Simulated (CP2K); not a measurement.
**Several settings converged on a (100) slab of LiI (cut from a parent of space group no. 225; 4 atoms in the cell)**

```
CELL_PARAMETERS angstrom
      4.27807     0.00000     0.00000
     -4.27807     4.27807     0.00000
      0.00000     0.00000    17.02501
ATOMIC_POSITIONS crystal
  I  0.00000 0.00000 0.41116
  I  0.00000 0.50000 0.58884
  Li 0.00000 0.00000 0.58884
  Li 0.00000 0.50000 0.41116
```

Base method: PBE, GPW, DZVP-MOLOPT-SR-GTH basis, GTH-PBE potentials (GTH_POTENTIALS) (CP2K 2026.2).

Base settings: CUTOFF = 400 Ry; REL_CUTOFF = 50 Ry; SMEAR/METHOD = FERMI_DIRAC; ELECTRONIC_TEMPERATURE = 580.23 K; KPOINTS/SCHEME = MONKHORST-PACK 4 4 1; GAMMA_CENTERED = T; XC_FUNCTIONAL = PBE; I/BASIS_SET = DZVP-MOLOPT-SR-GTH; I/POTENTIAL = GTH-PBE-q7; Li/BASIS_SET = DZVP-MOLOPT-SR-GTH.

**The k-point mesh**

Moved along: GAMMA_CENTERED.

Only quantities that move along the ladder and can be compared are tabulated.

| KPOINTS/SCHEME | free energy less the last step's (meV/atom) | largest difference of a force vector from the last step's (eV/Å) | gap on the mesh (eV) |
|---|---|---|---|
| MONKHORST-PACK 2 2 1 | 134.46 | 0.146 | 4.095 |
| MONKHORST-PACK 3 3 1 | 19.07 | 0.014 | 4.073 |
| MONKHORST-PACK 4 4 1 | 3.05 | 0.003 | 4.115 |
| MONKHORST-PACK 5 5 1 | 0.70 | 0.001 | 4.086 |
| MONKHORST-PACK 6 6 1 | 0.11 | 0.000 | 4.085 |
| MONKHORST-PACK 7 7 1 | 0.04 | 0.000 | 4.098 |
| MONKHORST-PACK 8 8 1 | 0.00 | 0.000 | 4.083 |
| MONKHORST-PACK 9 9 1 | 0.00 | 0.000 | 4.085 |
| MONKHORST-PACK 11 11 1 | 0.00 | 0.000 | 4.082 |
| MONKHORST-PACK 13 13 1 | 0.00 | 0.000 | 4.084 |
| MONKHORST-PACK 15 15 1 | 0.00 | 0.000 | 4.085 |
| MONKHORST-PACK 17 17 1 | 0.00 | 0.000 | 4.083 |
| MONKHORST-PACK 20 20 1 | 0.00 | 0.000 | 4.083 |

Coarsest KPOINTS/SCHEME that holds the free energy within 1 meV/atom of the last step, with all finer ones: MONKHORST-PACK 5 5 1; the step before is off by 3.1 meV/atom.

Coarsest KPOINTS/SCHEME that holds the forces within 0.02 eV/Å of the last step, with all finer ones: MONKHORST-PACK 3 3 1; the step before is off by 0.15 eV/Å.

The gap on the mesh jumps up and down from mesh to mesh; it is no smooth measure of convergence.

**The depth of the slab**

Surface energy = (E_slab − N e_bulk)/2A, with e_bulk from the bulk crystal on its finest mesh (2920 k-points); errors per atom of slab and bulk, whose meshes differ, grow with N.

The mesh stays at the base's, so the ladder's end is converged at best in this setting alone.

Only quantities that move along the ladder and can be compared are tabulated; forces are left out, as grid noise moves with the cell.

| atoms | unrelaxed surface energy (J/m²) | gap on the mesh (eV) |
|---|---|---|
| 4 | 0.140 | 4.115 |
| 8 | 0.146 | 4.007 |
| 12 | 0.150 | 4.003 |
| 16 | 0.153 | 4.006 |
| 20 | 0.157 | 4.009 |

State of the unrelaxed surface energy at the end of the ladder: still drifting one way, by 0.008 J/m² over the last two steps, so the last step is no safe reference. The drift is no sign that the surface needs a deeper slab: the 4 4 1 mesh leaves the 4-atom slab 3.05 meV/atom too high, and such an error, set against a finely meshed bulk, adds up with N and is large enough to explain the rise. A denser mesh for the slabs is needed before depth can be judged.

Smallest size that holds the gap on the mesh within 0.02 eV of the last step, with all finer ones: 8; the step before is off by 0.11 eV.

On the base run: the starting cell has typed, rounded lattice constants, without a prior relaxation at this level. The slab is cut from that crystal, and its faces are unrelaxed. Its lattice was rescaled by up to half a per cent. Spin-orbit coupling is off. Spin polarisation is off, though cut faces can carry moments; a gap of a slab can lie between surface states. Values carry the incompleteness of an atom-centred basis.
